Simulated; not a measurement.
Base system: an 8-atom supercell of AlRu in the CsCl type structure (space group Pm-3m, No. 221; a = 2.983 Å) at its relaxed geometry.

The values are results of an electronic-structure code, r2SCAN, PAW, cutoff 500 eV, scalar-relativistic without spin-orbit coupling, earlier PAW set, not measurements.

Base values:

| Property | Value |
|---|---|
| Pressure | 0.0 GPa |
| Mean distance from the defect site to its nearest host atoms | 2.58 Å |

Now apply this change: one Ru atom is removed, atoms relaxed at fixed cell, starting from a slightly rattled geometry.

Problem. How does this affect the largest displacement of a host atom from its site in the perfect cell, pressure and mean distance from the defect site to its nearest host atoms?

Solution. The largest displacement of a host atom from its site in the perfect cell amounts to 0.00 Å; the pressure goes from zero to -4.9 GPa; the mean distance from the defect site to its nearest host atoms stays 2.58 Å.

In so small a cell the defect repeats every few ångströms: this is an ordered compound, not a dilute defect. The vacancies form a body-centred cubic array (space group Im-3m) in which each Al atom lies midway between two vacancies and symmetry fixes every atom's position. The zero displacement follows from that and doesn't show how atoms relax around an isolated vacancy. The final runs are not spin-polarised. The defect cell is not spin-polarised.
